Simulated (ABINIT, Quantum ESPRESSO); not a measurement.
A Quantum ESPRESSO input for a self-consistent single point of Li2Se (P1, 3 atoms in the cell) (DFT, PBE, plane waves, SSSP 1.1.2 precision (PBE) pseudopotentials):

```fortran
&control
  calculation = 'scf'
  prefix = 'pwscf'
  outdir = './out'
  pseudo_dir = './'
  tprnfor = .true.
  tstress = .true.
/
&system
  ibrav = 0
  nat = 3
  ntyp = 2
  ecutwfc = 50
  ecutrho = 400
  occupations = 'smearing'
  smearing = 'fermi-dirac'
  degauss = 0.00147
/
&electrons
  conv_thr = 1.0d-10
/
ATOMIC_SPECIES
Li     6.9400  li_pbe_v1.4.uspp.F.UPF
Se    78.9710  Se_pbe_v1.uspp.F.UPF
ATOMIC_POSITIONS crystal
Li    0.254894000    0.252460000    0.240988000
Li    0.747849000    0.739688000    0.758165000
Se   -0.002743000    0.007852000    0.000847000
K_POINTS automatic
5 5 5  0 0 0
CELL_PARAMETERS angstrom
   0.000000000     2.940000000     2.940000000
   2.940000000     0.000000000     2.940000000
   2.940000000     2.940000000     0.000000000
```

Problem. Translate this input to ABINIT.

Solution. This is the input that was run; spellings and numerical settings could be chosen otherwise.

```
# Li2Se, PseudoDojo nc-sr-05 PBE standard
pp_dirpath "./"
pseudos "Li.upf, Se.upf"
acell 7.8570803650 7.8570803650 7.8570803650
rprim
         0.0000000000    0.7071067812    0.7071067812
         0.7071067812    0.0000000000    0.7071067812
         0.7071067812    0.7071067812    0.0000000000
natom 3
ntypat 2
znucl 3 34
typat 1 1 2
xred
         0.2548940000    0.2524600000    0.2409880000
         0.7478490000    0.7396880000    0.7581650000
         0.9972570000    0.0078520000    0.0008470000
ecut 86 Ry
ixc 11
occopt 3
tsmear 0.00073499
nband 16
kptopt 1
ngkpt 5 5 5
nshiftk 1
shiftk 0 0 0
nstep 80
tolvrs 1.0e-12
prtwf 0
prtden 0
prtvol 1
enunit 1
```

Basis, cutoffs, solver keys and any potentials are the target program's own. This input uses DFT, PBE, plane waves, norm-conserving pseudopotentials (PseudoDojo nc-sr-05 PBE standard).

The starting cell has typed, rounded lattice constants, without a prior relaxation at this level. Its atoms were displaced at random from the sites of space group no. 225. For this run, on top of that: lattice scaled by 0.98.
